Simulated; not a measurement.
A structure of (BaO)6/(KF)6 rock salt (001) superlattice on BaO off equilibrium:

```xyz
24
Lattice="3.9412 0.0000 0.0000 0.0000 3.9412 0.0000 0.0000 0.0000 32.4796" Properties=species:S:1:pos:R:3 pbc="T T T"
Ba     0.0000     0.0000     0.0000
O      1.9706     1.9706     0.0000
Ba     1.9706     1.9706     2.7869
O      0.0000     0.0000     2.7869
Ba     0.0000     0.0000     5.5737
O      1.9706     1.9706     5.5737
Ba     1.9706     1.9706     8.3606
O      0.0000     0.0000     8.3606
Ba     0.0000     0.0000    11.1474
O      1.9706     1.9706    11.1474
Ba     1.9706     1.9706    13.9343
O      0.0000     0.0000    13.9343
K      0.0000     0.0000    16.6409
F      1.9706     1.9706    16.6409
K      1.9706     1.9706    19.2673
F      0.0000     0.0000    19.2673
K      0.0000     0.0000    21.8937
F      1.9706     1.9706    21.8937
K      1.9706     1.9706    24.5201
F      0.0000     0.0000    24.5201
K      0.0000     0.0000    27.1465
F      1.9706     1.9706    27.1465
K      1.9706     1.9706    29.7729
F      0.0000     0.0000    29.7729
```

All values below come from PBE (plane waves to 420 eV, PAW). No spin–orbit coupling. Its k-point mesh 6×6×1, Fermi–Dirac width 0.01 eV.

### Question
What forces act on the atoms (eV/Å, in the order given), and what is the pressure?

### Answer
| atom | Fx | Fy | Fz |
|---|---|---|---|
| Ba1 | 0.000 | 0.000 | 0.077 |
| O2 | 0.000 | 0.000 | 0.282 |
| Ba3 | 0.000 | 0.000 | -0.046 |
| O4 | 0.000 | 0.000 | -0.087 |
| Ba5 | 0.000 | 0.000 | -0.002 |
| O6 | 0.000 | 0.000 | 0.014 |
| Ba7 | 0.000 | 0.000 | 0.002 |
| O8 | 0.000 | 0.000 | -0.014 |
| Ba9 | 0.000 | 0.000 | 0.046 |
| O10 | 0.000 | 0.000 | 0.087 |
| Ba11 | 0.000 | 0.000 | -0.077 |
| O12 | 0.000 | 0.000 | -0.282 |
| K13 | 0.000 | 0.000 | 0.025 |
| F14 | 0.000 | 0.000 | 0.027 |
| K15 | 0.000 | 0.000 | 0.017 |
| F16 | 0.000 | 0.000 | 0.034 |
| K17 | 0.000 | 0.000 | 0.000 |
| F18 | 0.000 | 0.000 | -0.003 |
| K19 | 0.000 | 0.000 | 0.000 |
| F20 | 0.000 | 0.000 | 0.003 |
| K21 | 0.000 | 0.000 | -0.017 |
| F22 | 0.000 | 0.000 | -0.034 |
| K23 | 0.000 | 0.000 | -0.025 |
| F24 | 0.000 | 0.000 | -0.027 |

Pressure: -0.27 GPa.
